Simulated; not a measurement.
# ZnS (P3m1, No. 156, 40 atoms in the cell; start mp-556732; a measured phase of this formula has another space group): lattice constant a by level of theory

No measured value is used here.

```
level (code)     value (Å)
---------------  ---------
LDA         3.744
PBE         3.848
PBEsol        [?]
r²SCAN      3.810
```

**Question.** What belongs in the gaps?

**Answer.** 
- PBEsol, value (Å): 3.786

PBE: the relaxation could not lower the start's symmetry, so the cell can be a saddle point above a distorted one. Cutoffs differ between the levels. The program's density-functional and Hartree–Fock values are scalar-relativistic unless marked +SOC, with PAW data made under PBE.

A start named mp-… is a Materials Project structure, which need not be a measured phase.
